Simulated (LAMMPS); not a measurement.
Fe (bcc) at 1990 K and zero pressure, started from the melt, with several potentials, in cells of 250 atoms (the EAM-type potentials and MEAM library.meam-Fe) or 1024 atoms (the other two MEAM potentials).

Interatomic potentials used:
- EAM-type FeCr.cdeam: classical MD, pair style eam/cd, file FeCr.cdeam (LAMMPS); Stukowski, Sadigh, Erhart and Caro, Model Simul Mater Sci Eng, 7, 075005 (2009)
- EAM-type Fe_mm.eam.fs: classical MD, pair style eam/fs, file Fe_mm.eam.fs (LAMMPS); Mendelev, Han, Srolovitz, Ackland, Sun and Asta, Phil Mag A, 83, 3977-3994 (2003)
- EAM-type VFe_mm.eam.fs: classical MD, pair style eam/fs, file VFe_mm.eam.fs (LAMMPS)
- MEAM AlSiMgCuFe.meam: classical MD, pair style meam, file AlSiMgCuFe.meam (LAMMPS); Jelinek, Groh, Horstemeyer, Houze, Kim, Wagner, Moitra and Baskes, Phys Rev B, 85, 245102 (2012)
- MEAM MoCoNiVFeAlCr_2nn.meam: classical MD, pair style meam, file MoCoNiVFeAlCr_2nn.meam (LAMMPS); Wang, J., Kwon, H., Kim, H.S. et al. A neural network model for high entropy alloy design. npj Comput Mater 9, 60 (2023).
- MEAM library.meam-Fe: classical MD, pair style meam, file library.meam (library.meam-Fe) (LAMMPS); Baskes, Phys Rev B, 46, 2727-2742 (1992)

```csv
potential,state,volume,first peak of g(r),coordination number,self-diffusion coefficient of Fe (not corrected for cell size),viscosity,mean phonon frequency,rough cost (ms per atom and simulated ps)
EAM-type FeCr.cdeam,liquid,13.328 ± 0.004 Å³/atom,"2.54 Å, height 2.4",12.6 (counted to 3.42 Å),(4.2 ± 0.1) × 10^-5 cm²/s,-,4.9 THz,1 to 3
EAM-type Fe_mm.eam.fs,liquid,13.328 ± 0.003 Å³/atom,"2.47 Å, height 2.4",12.8 (counted to 3.46 Å),(4.3 ± 0.1) × 10^-5 cm²/s,3.6 ± 0.2 mPa s,4.9 THz,1 to 3
EAM-type VFe_mm.eam.fs,liquid,13.345 ± 0.004 Å³/atom,"2.47 Å, height 2.5",12.8 (counted to 3.46 Å),(3.9 ± 0.2) × 10^-5 cm²/s,-,-,0.3 to 1
MEAM AlSiMgCuFe.meam,liquid,13.394 ± 0.003 Å³/atom,"2.46 Å, height 2.7",13.1 (counted to 3.50 Å),(3.47 ± 0.07) × 10^-5 cm²/s,4.6 ± 0.7 mPa s,5.8 THz,10 to 30
MEAM MoCoNiVFeAlCr_2nn.meam,liquid,13.434 ± 0.006 Å³/atom,"2.49 Å, height 2.5",13.0 (counted to 3.50 Å),(2.98 ± 0.07) × 10^-5 cm²/s,-,5.0 THz,10 to 30
MEAM library.meam-Fe,liquid,14.483 ± 0.006 Å³/atom,"2.45 Å, height 2.7",8.7 (counted to 3.10 Å),(3.6 ± 0.2) × 10^-5 cm²/s,-,6.4 THz,1 to 3
```

Costs are rough: whole-run CPU time with set-up and analysis, from shared machines, in bands a factor of about three wide.

Caution (rows MEAM AlSiMgCuFe.meam; MEAM library.meam-Fe): a run this short can hold a crystal over, or a liquid under, the potential's own melting point, which these runs don't give.

Caution: the potential MEAM library.meam-Fe is a first-neighbour MEAM set with a 4 Å cutoff, used here without a parameter file and away from the static properties it was fitted to.

States go by the mean squared displacement: a species diffuses where it passes 1.5 Å², still rises and gives D over 1e-6 cm²/s; a crystal has left its structure where atoms lie 0.35 Å off their sites on average or a cubic box changes its shape by 3 %, or the axial ratios of another lie 8 % off the starting cell's, which the potential's own relaxation can also do.

Errors of D are the spread over four groups of atoms in one short run; a floor of about 5 %, a picked value, is safer. Periodic cells also make D too low, more so in the cells of 250 atoms than in those of 1024, so small differences in D between the two sizes don't rank the potentials.

FeCr.cdeam and Fe_mm.eam.fs describe pure Fe in practically the same way: the difference between their first peaks of g(r), 2.54 and 2.47 Å, is scatter in reading off a broad peak, and differences of that size between other rows mean little.

The ± values are statistical; the model's systematic error is not in them.
